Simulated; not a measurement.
Base system: ZnSiP₂ in the chalcopyrite structure (space group I-42d, No. 122; a = 5.3064 Å, c = 10.3798 Å).

Structures relaxed with LDA (plane waves to 420 eV, PAW, no spin-orbit coupling).

Base:

Simulated powder pattern, Cu Kα1, λ = 1.54056 Å (kinematic, ideal powder, no thermal factors, no anomalous dispersion; the 8 strongest lines at most, above 2 %, up to 2θ = 90°):

| 2θ (°) | I/Imax (%) | hkl |
|---|---|---|
| 18.77 | 14 | (101) |
| 29.35 | 100 | (112) |
| 38.90 | 7.4 | (211) |
| 48.48 | 22 | (220) |
| 49.07 | 42 | (204) |
| 57.69 | 27 | (312) |
| 58.72 | 13 | (116) |
| 79.51 | 10 | (316) |

One thing is altered: hydrostatic tension (pressure −1 GPa).

**Question.** How do the reflections move or split?

**Answer.** 
Simulated powder pattern, Cu Kα1, λ = 1.54056 Å (kinematic, ideal powder, no thermal factors, no anomalous dispersion; the 8 strongest lines at most, above 2 %, up to 2θ = 90°):

```
2θ (°)  d (Å)  I/Imax (%)    hkl
------  -----  ----------  -----
18.70   4.741          14  (101)
29.25   3.051         100  (112)
38.76   2.321         7.4  (211)
48.31   1.883          22  (220)
48.89   1.862          42  (204)
57.47   1.602          27  (312)
58.50   1.576          13  (116)
79.18   1.209          10  (316)
```

The indices refer to the base's conventional cell; one index is shown for lines that coincide.

Load acts through the strain it causes; cell and atoms are relaxed under it. No phonon test of stability was made.

The program is a first-principles code.
